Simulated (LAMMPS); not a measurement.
Molecular dynamics of SiO2 (quartz), 1080 atoms, at 1440 K and 2 GPa, heated as the crystal.

Level of theory: classical MD, pair style vashishta, file SiO.1994.vashishta, run in LAMMPS.

### Question
Give the O-Si pair's g(r) against r (Å) as the simulation yields it.

### Answer
State found: solid that has left the starting structure by small shifts (on average 0.40 Å for O, 0.17 Å for Si), with every Si still bonded to four O; no diffusion seen in 30 ps.
| r (Å) | g(r), O-Si |
|---|---|
| 1.420 | 0.000 |
| 1.460 | 0.126 |
| 1.500 | 2.07 |
| 1.540 | 8.50 |
| 1.580 | 15.4 |
| 1.620 | 15.2 |
| 1.660 | 10.3 |
| 1.700 | 5.83 |
| 1.740 | 2.39 |
| 1.780 | 1.07 |
| 1.820 | 0.361 |
| 1.860 | 0.156 |
| 1.900 | 0.060 |
| 1.940 | 0.014 |
| 1.980 | 0.008 |
| 2.020 | 0.002 |
| 2.060 | 0.000 |
| 2.100 | 0.000 |
| 2.140 | 0.000 |
| 2.180 | 0.000 |
| 2.220 | 0.000 |
| 2.260 | 0.000 |
| 2.300 | 0.000 |
| 2.340 | 0.000 |
| 2.380 | 0.000 |
| 2.420 | 0.000 |
| 2.460 | 0.000 |
| 2.500 | 0.000 |
| 2.540 | 0.000 |
| 2.580 | 0.000 |
| 2.620 | 0.000 |
| 2.660 | 0.000 |
| 2.700 | 0.000 |
| 2.740 | 0.000 |
| 2.780 | 0.001 |
| 2.820 | 0.000 |
| 2.860 | 0.001 |
| 2.900 | 0.002 |
| 2.940 | 0.002 |
| 2.980 | 0.002 |
| 3.020 | 0.007 |
| 3.060 | 0.011 |
| 3.100 | 0.016 |
| 3.140 | 0.023 |
| 3.180 | 0.049 |
| 3.220 | 0.071 |
| 3.260 | 0.097 |
| 3.300 | 0.169 |
| 3.340 | 0.253 |
| 3.380 | 0.300 |
| 3.420 | 0.392 |
| 3.460 | 0.560 |
| 3.500 | 0.700 |
| 3.540 | 0.834 |
| 3.580 | 1.07 |
| 3.620 | 1.24 |
| 3.660 | 1.38 |
| 3.700 | 1.57 |
| 3.740 | 1.69 |
| 3.780 | 1.76 |
| 3.820 | 1.86 |
| 3.860 | 1.92 |
| 3.900 | 1.93 |
| 3.940 | 2.02 |
| 3.980 | 2.09 |
| 4.020 | 2.25 |
| 4.060 | 2.40 |
| 4.100 | 2.55 |
| 4.140 | 2.55 |
| 4.180 | 2.55 |
| 4.220 | 2.49 |
| 4.260 | 2.25 |
| 4.300 | 2.10 |
| 4.340 | 1.79 |
| 4.380 | 1.59 |
| 4.420 | 1.41 |
| 4.460 | 1.31 |
| 4.500 | 1.21 |
| 4.540 | 1.12 |
| 4.580 | 1.06 |
| 4.620 | 1.01 |
| 4.660 | 0.931 |
| 4.700 | 0.923 |
| 4.740 | 0.871 |
| 4.780 | 0.847 |
| 4.820 | 0.795 |
| 4.860 | 0.800 |
| 4.900 | 0.785 |
| 4.940 | 0.712 |
| 4.980 | 0.702 |
| 5.020 | 0.659 |
| 5.060 | 0.621 |
| 5.100 | 0.554 |
| 5.140 | 0.487 |
| 5.180 | 0.453 |
| 5.220 | 0.397 |
| 5.260 | 0.365 |
| 5.300 | 0.325 |
| 5.340 | 0.310 |
| 5.380 | 0.305 |
| 5.420 | 0.310 |

Caution: a short run can miss slow changes to other polymorphs that need bonds to break.
